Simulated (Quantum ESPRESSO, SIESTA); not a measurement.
# Equation of state of hcp Y (space group 194): energy against volume (SIESTA, PBE)

```
CELL_PARAMETERS angstrom
      3.50902     0.00000     0.00000
     -1.75451     3.03890     0.00000
      0.00000     0.00000     5.50869
ATOMIC_POSITIONS crystal
  Y  0.66667 0.33333 0.75000
  Y  0.33333 0.66667 0.25000
```

Computed with SIESTA 5.4.2 with GGA PBE, numerical atomic orbitals DZP, PseudoDojo PBE standard norm-conserving potentials (rewritten from UPF to PSML). Settings: XC.functional = GGA; XC.authors = PBE; potentials = PseudoDojo PBE standard; PAO.BasisSize = DZP; PAO.EnergyShift = 0.005 Ry; MeshCutoff = 520 Ry; kgrid.MonkhorstPack = 22 22 12; OccupationFunction = FD; ElectronicTemperature = 0.05 eV; MaxSCFIterations = 150; SCF.Mixer.Method = Pulay; SCF.Mixer.Weight = 0.1; SCF.Mixer.History = 6; SCF.DM.Tolerance = 1.0E-04. The cell above is the first row's. The rows scale it uniformly. In all rows fractional positions and the k mesh are held. E is the free energy at the stated smearing, counted from the lowest row.

```
V (Å^3/atom)  E (meV/atom)
------------  ------------
29.3712              54.16
30.0097              35.06
30.6482              20.34
31.2867               9.75
31.9252               3.05
32.5637               0.00
33.2022               0.37
33.8407               3.96
34.4792                  ?
```

**Question.** Using the third-order Birch-Murnaghan form, a cubic in V^(-2/3), estimate the missing E at V = 34.4792 from the other rows, showing the fit.

**Answer.** With u = V^(-2/3) - 0.1002, the rows have u = 0.0048475, 0.0033521, 0.0019088, 0.0005148, -0.0008325, -0.0021357, -0.0033970, -0.0046185. Least squares gives E = 6.775 + 5288.0·u + 970424·u² - 9223134·u³. Residuals (row less fit): -0.001, 0.002, 0.000, -0.003, -0.001, 0.002, -0.002, -0.001; standard error 0.003 (degrees of freedom: 4). Its minimum lies at u = -0.0026263, so V0 = (0.0975737)^(-3/2) = 32.81. There d²E/du² = 2086000 and d³E/du³ = -5.534e7, so B0 = (4/9) × 32.81^(-7/3) × 2086000 × 0.160218 = 43.1 GPa (the last factor turns the table's units into GPa), and B0' = 4 + (2/3) × 0.0975737 × (-5.534e7)/2086000 = 2.3. The program's pressures in the fitted runs (not shown) pass through zero at V = 32.81, 0.01 % from this V0. At the withheld row, u = -0.0058022, so E = 6.775 + 5288.0 × (-0.0058022) + 970424 × (-0.0058022)² - 9223134 × (-0.0058022)³ = 10.564 meV/atom. The calculation gives 10.55 meV/atom, 0.014 meV/atom below the prediction (under 0.05 % of the range of E in the table). The row lies outside the fitted rows, so this is an extrapolation. From the scatter of the fitted rows alone, a prediction at this place has a standard error of 0.006 meV/atom, so the miss is 2.3 times that.

Carrying the step between the two nearest rows on in a straight line would have given 7.55, off by 3.00; series whose last step already gives the withheld value aren't shown. The reference cell has the volume at which an earlier scan in this program and functional put its minimum by a fit (its basis settings may differ); axis ratios and inner coordinates come from a measured-size cell. The runs keep the symmetry of the cell, so they don't test it for distortions. A plane-wave scan with the same functional (Quantum ESPRESSO, GBRV) gives V0 = 32.88 Å^3/atom and B0 = 40.7 GPa; a Birch-Murnaghan fit to all rows here lies -0.2 % from it in V0 and 6 % in B0; the two differ in basis, and may differ in potentials and mesh. Values carry the incompleteness of an atom-centred basis. The shape of the cell and the inner coordinates aren't relaxed, so V0 and B0 belong to this uniform scaling; a relaxed crystal lies no higher in energy and is usually softer. Cutoffs and mesh are single choices, not tested for convergence of this quantity. Series with a scatter that would blur these digits, or in which a gap closes, are not shown. Nor are scans whose minimum lies at an end fitted in this form.
